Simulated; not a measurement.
Start from Al2O3 in the corundum structure (space group R-3c, No. 167; a = 4.809 Å, c = 13.124 Å (hexagonal axes)).

Computed with DFT with PBE, PAW potentials and a 420 eV plane-wave cutoff, without spin-orbit coupling.

Base values:

| Property | Value |
|---|---|
| Volume per atom | 8.76 Å³ |

One thing is altered: full substitution O → Cl; the structure is relaxed again.

Tabulated Pauling electronegativity and covalent radius: O 3.44, 0.66 Å; Cl 3.16, 1.02 Å.

Predict the new volume per atom.

The volume per atom increases by 14.86 Å³ (8.76 Å³ → 23.62 Å³).

No phonon test of stability was made. As relaxed here, Al2Cl3 is a hypothetical phase, not in the database extracts checked. The final runs are not spin-polarised. Al2Cl3 changed shape or symmetry markedly on relaxing and may have left the parent's structure type.
